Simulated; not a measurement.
Start of a relaxation of (GaN)2/(TaN)10 rock salt (001) superlattice on GaN (GaN and TaN held in this type, which need not be the stable form):

```
CELL_PARAMETERS angstrom
      3.01810     0.00000     0.00000
      0.00000     3.01810     0.00000
      0.00000     0.00000    26.88375
ATOMIC_POSITIONS crystal
  Ga 0.00000 0.00000 0.00000
  N  0.50000 0.50000 0.00000
  Ga 0.50000 0.50000 0.07938
  N  0.00000 0.00000 0.07938
  Ta 0.00000 0.00000 0.16114
  N  0.50000 0.50000 0.16114
  Ta 0.50000 0.50000 0.24526
  N  0.00000 0.00000 0.24526
  Ta 0.00000 0.00000 0.32938
  N  0.50000 0.50000 0.32938
  Ta 0.50000 0.50000 0.41351
  N  0.00000 0.00000 0.41351
  Ta 0.00000 0.00000 0.49763
  N  0.50000 0.50000 0.49763
  Ta 0.50000 0.50000 0.58175
  N  0.00000 0.00000 0.58175
  Ta 0.00000 0.00000 0.66588
  N  0.50000 0.50000 0.66588
  Ta 0.50000 0.50000 0.75000
  N  0.00000 0.00000 0.75000
  Ta 0.00000 0.00000 0.83412
  N  0.50000 0.50000 0.83412
  Ta 0.50000 0.50000 0.91825
  N  0.00000 0.00000 0.91825
```

Calculation: PBE (plane waves to 420 eV, PAW). No spin–orbit coupling; the runs are not spin-polarised. Its k-point mesh 12×12×2, Fermi–Dirac width 0.05 eV.

Held fixed: cell quantities a, b, angles; free forces relaxed under 0.02 eV/Å.

Task: What does it relax into, and how much energy is released?

Result: The energy falls by 3.377 eV, and the end has space group P4/nmm, which the start had and the run cannot lower.

```
CELL_PARAMETERS angstrom
      3.01810     0.00000     0.00000
      0.00000     3.01810     0.00000
      0.00000     0.00000    28.85161
ATOMIC_POSITIONS crystal
  Ga 0.00000 0.00000 0.00395
  N  0.50000 0.50000 0.00130
  Ga 0.50000 0.50000 0.07543
  N  0.00000 0.00000 0.07808
  Ta 0.00000 0.00000 0.16026
  N  0.50000 0.50000 0.14814
  Ta 0.50000 0.50000 0.23075
  N  0.00000 0.00000 0.24259
  Ta 0.00000 0.00000 0.32535
  N  0.50000 0.50000 0.30660
  Ta 0.50000 0.50000 0.40620
  N  0.00000 0.00000 0.42572
  Ta 0.00000 0.00000 0.50125
  N  0.50000 0.50000 0.48468
  Ta 0.50000 0.50000 0.57813
  N  0.00000 0.00000 0.59470
  Ta 0.00000 0.00000 0.67319
  N  0.50000 0.50000 0.65366
  Ta 0.50000 0.50000 0.75403
  N  0.00000 0.00000 0.77279
  Ta 0.00000 0.00000 0.84863
  N  0.50000 0.50000 0.83679
  Ta 0.50000 0.50000 0.91912
  N  0.00000 0.00000 0.93124
```
